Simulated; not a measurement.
Take CsPbBr$_{3}$ in the cubic perovskite structure (space group Pm-3m, No. 221; a = 5.9376 Å) as the base.

Structures relaxed with r2SCAN, PAW, 500 eV (scalar-relativistic without spin-orbit coupling).

Base:

Simulated powder pattern, Mo Kα, λ = 0.71073 Å (kinematic, ideal powder, no thermal factors, no anomalous dispersion; the 14 strongest lines at most, above 2 %, up to 2θ = 40°):

| 2θ (°) | I/Imax (%) | hkl |
|---|---|---|
| 6.86 | 35 | (100) |
| 9.71 | 84 | (110) |
| 11.90 | 18 | (111) |
| 13.75 | 100 | (200) |
| 15.38 | 22 | (210) |
| 16.86 | 45 | (211) |
| 19.49 | 80 | (220) |
| 21.82 | 23 | (310) |
| 23.93 | 30 | (222) |
| 25.88 | 28 | (321) |
| 27.70 | 15 | (400) |
| 31.05 | 42 | (420) |
| 34.10 | 31 | (422) |
| 35.54 | 16 | (431) |

Modification: full substitution Br → F, then cell and atoms are relaxed.

Question: Predict the new powder pattern.

Answer: 
Simulated powder pattern, Mo Kα, λ = 0.71073 Å (kinematic, ideal powder, no thermal factors, no anomalous dispersion; the 14 strongest lines at most, above 2 %, up to 2θ = 40°):

| 2θ (°) | I/Imax (%) | hkl |
|---|---|---|
| 8.43 | 9.7 | (100) |
| 11.94 | 100 | (110) |
| 16.91 | 33 | (200) |
| 18.93 | 5.9 | (210) |
| 20.75 | 50 | (211) |
| 24.01 | 25 | (220) |
| 25.49 | 3.3 | (221) |
| 26.89 | 24 | (310) |
| 29.51 | 8.8 | (222) |
| 31.94 | 29 | (321) |
| 34.21 | 4.1 | (400) |
| 36.35 | 15 | (330) |
| 38.40 | 11 | (420) |

The indices refer to each structure's own conventional cell; one index is shown for lines that coincide.

Whether these cells are dynamically stable was not tested. Many cubic perovskites are stable only at high temperature; tilts and polar distortions were not tested. This is not the structure that CsPbBr3 has at room temperature and ambient pressure.
